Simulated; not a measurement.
System: L1₀ (CuAu-type) FePd. Method: PBE (PAW).

Run with plane-wave cutoff 520 eV, 20×20×16 k mesh (along the axes of the cell as run), Fermi–Dirac smearing 0.05 eV, spin-polarised with parallel moments, scalar-relativistic PAW data made under PBE.

The volume scan:

```csv
V (Å³/atom),E − E_lowest (meV/atom)
13.304,12.48
13.581,2.99
13.859,0.00
14.136,2.74
14.413,10.54
```

Question: Fit the third-order Birch–Murnaghan equation and give B0 and B′.

Answer: V0 = 13.859 Å³/atom, B0 = 166 GPa, B′ = 5.3 (fit to the energies at full precision).

Shape and atoms are relaxed at each volume.

Static lattice: no zero-point or thermal effects.

It cost very roughly 17 core-minutes of CPU time.
